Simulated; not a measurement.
System: interstitial H in wurtzite AlN (charge state +1). These are PBE, PAW (plane waves to 420 eV) values and carry that method's errors.

72-site cell at the relaxed PBE lattice, the Γ point alone, smearing 0.01 eV, spin-restricted, no finite-size correction. No zero-point or tunnelling terms. The charge state is imposed; whether it is stable for some Fermi level was not computed. Sites that were not tried may lie lower. The start lies 0.15 eV above the lowest site run (PBE).

Barriers: single points on a 2×2×2 k-point mesh shifted by half a step along c at the bands' geometries (they differ from the bands' own by up to 0.05 eV, and are uncertain by about as much).

The step: a direct jump of one H atom; the atom moves 1.25 Å along (-0.40, 0.00, 0.00) of the unit cell; the moving atom starts with neighbours 2 Al at 2.01, Al at 2.04; N at 1.04 Å and ends with 2 Al at 2.01, Al at 2.04; N at 1.04 Å.

Question: Give the migration barrier of this step at the level PBE, PAW.

Answer: 0.72 eV, the same both ways. At the saddle the moving atom has neighbours Al at 1.72; 2 N at 1.41 Å. The saddle point's order was not checked, and it lies on a symmetry element of the cell, where a band can be held.
